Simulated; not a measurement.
Electronic density of states of amorphous Ge₂₀S₄₀, density 2.78 g/cm³, on a 2×2×2 Γ-centred mesh with a Gaussian width of 0.1 eV; energies count from the Fermi level, whose place inside the gap is arbitrary. Cell and mesh are small, so fine structure isn't converged. Method: PBE, scalar-relativistic without spin-orbit coupling (plane waves to 420 eV, PAW). Sampling: a 2×2×2 Γ-centred mesh; Fermi-Dirac width 0.05 eV; no spin polarisation. At PBE the levels at the filled edge of the gap are localised (band-tail or defect states), and the nearest spread-out levels lie 1.5 eV apart at the zone centre.

It comes from a melt-quench run on a machine-learned potential (CHGNet), relaxed afterwards by DFT. The hot cell started wider than the set density and was brought back towards it in steps. It is the lowest in DFT energy of 4 quenches. It is a model cell: composition and starting density were chosen by hand, and all elements were melted together. No dispersion term was used. Its density started from a set value of 2.78 and ended at 2.78 g/cm³. The quench (nominally 86 K/ps over its main leg) was far faster than any real one, so the model tends to hold more defects than a real film. Values belong to this one cell and scatter from quench to quench. The volume was held where the preparation left it and the shape relaxed, at a PBE pressure of 0.9 GPa. Stress components on the final sampling reach 1.1 GPa. Cycles of charging lowered its energy after that relaxation.

```
E - EF (eV)  states/(eV atom)
-----------  ----------------
-12.00                   0.14
-11.90                   0.23
-11.80                   0.22
-11.70                   0.20
-11.60                   0.16
-11.50                   0.10
-11.40                   0.17
-11.30                   0.08
-11.20                   0.01
-11.10                   0.00
-11.00                   0.00
-10.90                   0.00
-10.80                   0.00
-10.70                   0.00
-10.60                   0.00
-10.50                   0.00
-10.40                   0.00
-10.30                   0.00
-10.20                   0.00
-10.10                   0.00
-10.00                   0.01
-9.90                    0.07
-9.80                    0.21
-9.70                    0.26
-9.60                    0.21
-9.50                    0.18
-9.40                    0.24
-9.30                    0.27
-9.20                    0.28
-9.10                    0.25
-9.00                    0.18
-8.90                    0.16
-8.80                    0.19
-8.70                    0.24
-8.60                    0.25
-8.50                    0.22
-8.40                    0.26
-8.30                    0.29
-8.20                    0.29
-8.10                    0.33
-8.00                    0.28
-7.90                    0.21
-7.80                    0.23
-7.70                    0.30
-7.60                    0.30
-7.50                    0.26
-7.40                    0.23
-7.30                    0.15
-7.20                    0.14
-7.10                    0.13
-7.00                    0.04
-6.90                    0.00
-6.80                    0.00
-6.70                    0.00
-6.60                    0.00
-6.50                    0.02
-6.40                    0.11
-6.30                    0.19
-6.20                    0.23
-6.10                    0.41
-6.00                    0.53
-5.90                    0.52
-5.80                    0.50
-5.70                    0.47
-5.60                    0.55
-5.50                    0.58
-5.40                    0.60
-5.30                    0.57
-5.20                    0.55
-5.10                    0.61
-5.00                    0.63
-4.90                    0.58
-4.80                    0.52
-4.70                    0.56
-4.60                    0.64
-4.50                    0.62
-4.40                    0.65
-4.30                    0.65
-4.20                    0.70
-4.10                    0.77
-4.00                    0.73
-3.90                    0.70
-3.80                    0.71
-3.70                    0.68
-3.60                    0.69
-3.50                    0.66
-3.40                    0.61
-3.30                    0.61
-3.20                    0.56
-3.10                    0.55
-3.00                    0.61
-2.90                    0.69
-2.80                    0.71
-2.70                    0.78
-2.60                    0.85
-2.50                    0.83
-2.40                    0.83
-2.30                    0.89
-2.20                    0.89
-2.10                    0.79
-2.00                    0.72
-1.90                    0.68
-1.80                    0.66
-1.70                    0.67
-1.60                    0.70
-1.50                    0.59
-1.40                    0.45
-1.30                    0.34
-1.20                    0.27
-1.10                    0.33
-1.00                    0.32
-0.90                    0.13
-0.80                    0.02
-0.70                    0.00
-0.60                    0.06
-0.50                    0.17
-0.40                    0.10
-0.30                    0.01
-0.20                    0.00
-0.10                    0.00
0.00                     0.00
0.10                     0.00
0.20                     0.00
0.30                     0.01
0.40                     0.09
0.50                     0.27
0.60                     0.38
0.70                     0.31
0.80                     0.35
0.90                     0.51
1.00                     0.55
1.10                     0.56
1.20                     0.52
1.30                     0.50
1.40                     0.51
1.50                     0.43
1.60                     0.41
1.70                     0.41
1.80                     0.34
1.90                     0.29
2.00                     0.29
2.10                     0.42
2.20                     0.53
2.30                     0.49
2.40                     0.52
2.50                     0.53
2.60                     0.53
2.70                     0.58
2.80                     0.63
2.90                     0.59
3.00                     0.58
```

The level gap on this mesh is 0.89 eV; the broadening fills part of it in the curve.
